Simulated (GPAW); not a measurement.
# σyy against uniaxial strain in zinc-blende AlN (space group 216): C12 (GPAW, LDA)

```yaml
crystal:
  lattice:
    - [0.00000, 2.17643, 2.17643]
    - [2.14378, 0.00000, 2.17643]
    - [2.14378, 2.17643, 0.00000]
  atoms:
    - { symbol: Al, position: [0.00000, 0.00000, 0.00000] }
    - { symbol: N, position: [0.75000, 0.75000, 0.75000] }
```

Computed with LDA (Perdew-Wang 92), GPAW PAW datasets LDA (gpaw-data 1.0.1) (plane waves; GPAW). Settings: mode = pw; ecut = 1040 eV; xc = LDA; kpts = 14 14 14; mesh shift (steps) = 0 0 0; occupations.name = fermi-dirac; occupations.width = 0.01 eV; nbands = -4; convergence.density = 1e-06 e/electron; convergence.energy = 1e-06 eV/electron; convergence.bands = -2; symmetry.symmorphic = false; symmetry.tolerance = 0.0005; maxiter = 100. The cell above is the first row's. The rows stretch one cube axis (x) by the strain ε and hold the other two. Stress is positive in tension. In all rows fractional positions and the k mesh are held.

| ε (%) | σyy (GPa) |
|---|---|
| -1.5 | ? |
| -1.0 | -1.70 |
| -0.5 | -0.82 |
| 0.0 | 0.04 |
| 0.5 | 0.86 |
| 1.0 | 1.66 |
| 1.5 | 2.42 |
| 2.0 | 3.16 |

Task: Fit σyy against ε with a parabola, and predict the withheld value at ε = -1.5.

Result: Least squares gives σyy = 0.037 + 1.6790·ε - 0.0590·ε². Residuals (row less fit): 0.001, -0.003, 0.003, -0.002, 0.003, -0.003, 0.001; standard error 0.003 (degrees of freedom: 4). The slope at ε = 0, 1.6790 GPa per cent, gives C12 ≈ 100 × 1.6790 = 168 GPa, for the static lattice. At the withheld row, σyy = 0.037 + 1.6790 × (-1.5) - 0.0590 × (-1.5)² = -2.614 GPa. The calculation gives -2.62 GPa, 0.006 GPa below the prediction (0.1 % of the range of σyy in the table). The row lies outside the fitted rows, so this is an extrapolation. From the scatter of the fitted rows alone, a prediction at this place has a standard error of 0.006 GPa, so the miss is 1.0 times that.

Carrying the step between the two nearest rows on in a straight line would have given -2.58, off by 0.04; series whose last step already gives the withheld value aren't shown. The reference cell has the volume at which an earlier scan in this program and functional put its minimum by a fit. This is a metastable polymorph. The runs keep the symmetry of the cell, so they don't test it for distortions. The unstrained cell stands at a pressure of -0.04 GPa, and the constants belong to that pressure. By symmetry this strain leaves no force on the atoms; the largest in the rows is 0.000 eV/Å. Cutoffs and mesh are single choices, not tested for convergence of this quantity. Series with a scatter that would blur these digits, or in which a gap closes, are not shown. Strain series were run only where this level's volume lies within 10 % of a first guess from the measured size.
